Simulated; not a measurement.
We consider GeS2 (I-42d, No. 122, 6 atoms in the cell; start mp-7582), described by r²SCAN+rVV10 (plane waves, PAW).

Run with plane-wave cutoff 500 eV, 10×10×10 k mesh, Fermi–Dirac smearing 0.05 eV, scalar-relativistic PAW data made under PBE.

Cell (relaxed at this level):

Space group I-42d (No. 122); a = b = 5.5482 Å, c = 9.0876 Å, α = β = γ = 90.00°

```
atom  site  symmetry       x       y       z
----  ----  --------  ------  ------  ------
Ge      4a      -4..  0.0000  0.0000  0.0000
S       8d       .2.  0.2500  0.2625  0.3750
```
(The calculation used a cell of 6 atoms; values per cell refer to that cell.)

**Question.** What does this level give for the band gap?

**Answer.** 
- band gap: 2.83 eV (on the SCF k mesh)

Note: the relaxation could not lower the start's symmetry, so the cell can be a saddle point above a distorted one.

Spin–orbit coupling is not included.

Static lattice: no zero-point or thermal effects.

The result took about 7 core-minutes (a rough figure).

A start named mp-… is a Materials Project structure, which need not be a measured phase.
